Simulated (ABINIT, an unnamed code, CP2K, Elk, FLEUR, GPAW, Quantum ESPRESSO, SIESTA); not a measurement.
# Code comparison for BaCd2P2 (P-3m1, 5 atoms in the cell)

Self-consistent single point.

```
CELL_PARAMETERS angstrom
      4.39505     0.00000     0.00000
     -2.19752     3.80622     0.00000
      0.00000     0.00000     7.54251
ATOMIC_POSITIONS crystal
  Ba 0.00000 0.00000 0.00000
  Cd 0.66667 0.33333 0.36969
  Cd 0.33333 0.66667 0.63031
  P  0.66667 0.33333 0.73157
  P  0.33333 0.66667 0.26843
```

Shared settings, as the unnamed code writes them: kpoints.mp_grid.grid = 5 5 3; scf.occupations.method = fermi_dirac; scf.occupations.width = 0.01 eV. Potentials and cutoffs stand in the table.

| code | model | pressure (GPa) | largest force (eV/Å) | gap on the mesh (eV) | cutoff |
|---|---|---|---|---|---|
| Elk | PBEsol, all-electron FP-LAPW, Elk's shipped species files, default APW+lo basis | – | – | 0.696 | default |
| ABINIT | PBEsol, PAW (JTH v2.0 PBE PAW, files made for PBE) | -0.78 | 0.086 | 0.674 | 21 Ha |
| SIESTA | GGA PBEsol, numerical atomic orbitals DZP, PseudoDojo PBEsol standard norm-conserving potentials (rewritten from UPF to PSML) | -1.40 | 0.361 | 0.698 | grid 300 Ry |
| CP2K | PBEsol, GPW, DZVP-MOLOPT-SR-GTH basis, GTH-PBE potentials (GTH_POTENTIALS) | 0.36 | 0.159 | 0.680 | grid 500 Ry |
| GPAW | PBEsol, GPAW PAW datasets PBEsol (made by gpaw-setup) | -1.01 | 0.065 | 0.682 | 600 eV |
| unnamed code | PBEsol, PAW files made with PBE | -1.14 | 0.131 | 0.723 | default |
| Quantum ESPRESSO | PBEsol, SSSP 1.1.2 efficiency (PBE) pseudopotentials | -1.36 | 0.122 | 0.671 | 45 Ry |
| FLEUR | PBEsol, all-electron FLAPW (FLEUR), scalar-relativistic valence | – | 0.136 | 0.726 | Kmax 4.4 1/bohr |

Size of the force on each atom (eV/Å): Sizes of forces hide their directions.

```tsv
code	Ba1	Cd2	Cd3	P4	P5
ABINIT	0.000	0.024	0.024	0.086	0.086
SIESTA	0.000	0.361	0.361	0.128	0.128
CP2K	0.000	0.003	0.003	0.159	0.159
GPAW	0.000	0.018	0.018	0.065	0.065
unnamed code	0.000	0.029	0.029	0.131	0.131
Quantum ESPRESSO	0.000	0.028	0.028	0.122	0.122
FLEUR	0.000	0.027	0.027	0.136	0.136
```

A dash marks a value that a program does not give, or that is left out as unsure.

Gaps are read on the mesh.

The spread over the programs that give each value: pressure within 1.76 GPa; largest force within 0.296 eV/Å; gap on the mesh within 0.055 eV.

SIESTA and CP2K use small atom-centred bases, whose incompleteness enters pressures, forces and empty levels differently from a plane-wave cutoff. Elk and FLEUR treat all electrons, but the usual bases taken here (sphere radii, linearisation, local orbitals, empty states) were not tested for convergence, so the values are no reference for the others. The unnamed code's pressure is given at a fixed set of plane waves, as the other plane-wave codes print theirs. In the pressure, CP2K (by 1.43) lies more than 1 GPa from the median of the plane-wave programs. In the force vectors, SIESTA (by 0.387) lies more than 0.08 eV/Å from the median of the plane-wave programs.

The starting cell comes from a database of computed structures (which also holds hypothetical and non-ambient phases and stackings), without a prior relaxation at this level. Its lattice was rescaled by a random factor within 2.5 % of one.

Keys are those of the unnamed code.
